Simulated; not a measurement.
**Se on the Te site (Se_Te) (an ideal free-standing model of monolayer Te3 host)**

These are PBE, PAW (plane waves to 420 eV) values and carry that method's errors. Details: 27-site cell; 3×3×1 Γ-centred k-points; host: a sheet three Te layers thick (1T-type tellurene, P-3m1); start: the Te(1) site, the six-coordinated one in the middle layer (the values don't hold for the outer Te sites); no spin–orbit coupling; not converged in cell size.

Neighbours after relaxation, in Å: of the Se atom: Te 2.90, Te 2.90, Te 2.90, Te 2.90, Te 2.90, Te 2.90.

Formation energies E_f are those of the neutral cell. Chemical conditions: host crystal and elements as references (Δμ(Te) = 0.092 eV, Δμ(Se) = 0.00 eV; Se taken from its element, since no compound that bounds it was computed at this level; only phases computed here count, gases as isolated molecules at 0 K). Reference phases: Se: trigonal Se, Te: trigonal Te.

```
charge         moment (μB)  point group  largest move off a lattice site (Å)  E_f, host crystal and elements as references (eV)
------  ------------------  -----------  -----------------------------------  -------------------------------------------------
0       not spin-polarised          D3d                                 0.15                                               0.54
```

Point groups are those of the whole cell at tolerances of 0.03 and 0.1 Å ("near" where only the looser one holds); none is given for unsettled states.

All states together cost around 40 core-minutes (rough).
